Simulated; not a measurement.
## PBE-D3(BJ) against r2SCAN+rVV10: WSe2, biaxial strain −0.64 %, plane normal [001], relaxed out of plane

Start from WSe2 in the 2H-MoS2 type structure (space group P6_3/mmc, No. 194; a = 3.2791 Å, c = 12.7861 Å; layered, stacked along the Cartesian z axis). Axes: x lies along a and z along c of the hexagonal cell.

(Cell as relaxed with PBE-D3(BJ).)

Levels (PAW): PBE-D3(BJ) (420 eV, scalar-relativistic without spin-orbit coupling); r2SCAN+rVV10 (500 eV, no spin-orbit coupling).

Each level relaxes its own structure.

```csv
base,PBE-D3(BJ),r2SCAN+rVV10
volume per atom,19.84 Å³,20.67 Å³
lattice parameter a,3.279 Å,3.300 Å
band gap,0.87 eV,1.12 eV
```

It is then changed as follows: biaxial strain −0.64 %, plane normal [001], relaxed out of plane (Cartesian); in-plane vectors clamped, the third vector and the atoms free.

```tsv
quantity	PBE-D3(BJ)	r2SCAN+rVV10
valence-band top at Γ (three highest levels, from the VBM)	0.00, -0.99, -1.24 eV	(withheld)
out-of-plane strain	+0.25 %	(withheld)
band gap	0.88 eV	(withheld)
gap character	indirect, Γ → K–Γ (47 % along)	(withheld)
```

### Question
What does r2SCAN+rVV10 give?

### Answer

- valence-band top at Γ (three highest levels, from the VBM), r2SCAN+rVV10: 0.00, -1.09, -1.31 eV
- out-of-plane strain, r2SCAN+rVV10: +0.28 %
- band gap, r2SCAN+rVV10: 1.14 eV
- gap character, r2SCAN+rVV10: indirect, Γ → k = (0.182, 0.364, 0) in the run's primitive reciprocal basis, about midway on the line from Γ to K

PBE-D3(BJ)'s band gap lies 0.26 eV below r2SCAN+rVV10's; they agree on the gap character, indirect from Γ to a valley about midway between Γ and K. Neither level is exact; r2SCAN+rVV10 is the comparison here, not a measurement.

Spin-orbit coupling, missing from the scalar runs, can matter with W. Whether these cells are dynamically stable was not tested.
